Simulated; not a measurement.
Band offset of GaAs/AlAs (0001) on GaAs by the potential line-up, from a (0001) superlattice of 7 layers of GaAs and 13 of AlAs (both in the wurtzite type), in-plane lattice that of GaAs; the cell holds Ga7As20Al13 (GaAs and AlAs held in this type, which need not be the stable form). Offsets are the edge of AlAs less that of GaAs.

Methods: PBE (plane waves to 420 eV, PAW); HSE06 (plane waves to 420 eV, PAW). Geometries and values that name no level are of the first. Spin–orbit coupling is left out; PBE gaps are too small against experiment. Its k-point mesh 9×9×1, Fermi–Dirac width 0.01 eV. HSE06 ran on meshes of its own (6×6×3); its edges and gaps are taken over the mesh and over extra points off it, mostly where PBE has its edges.

```json
[
 {"quantity (eV)": "valence edge over the bulk's mean potential (HSE06)", "GaAs": "1.294", "AlAs": "0.696"},
 {"quantity (eV)": "conduction edge over the same (HSE06)", "GaAs": "2.304", "AlAs": "3.088"}
]
```

In the superlattice the mean electrostatic potential energy in AlAs lies +0.118 eV against that in GaAs (PBE).

Q: Work out the offsets and the type of alignment.

A: Valence: 0.696 − (1.294) + (+0.118) = -0.480 eV. Conduction: 3.088 − (2.304) + (+0.118) = +0.902 eV. The junction is type I (straddling).
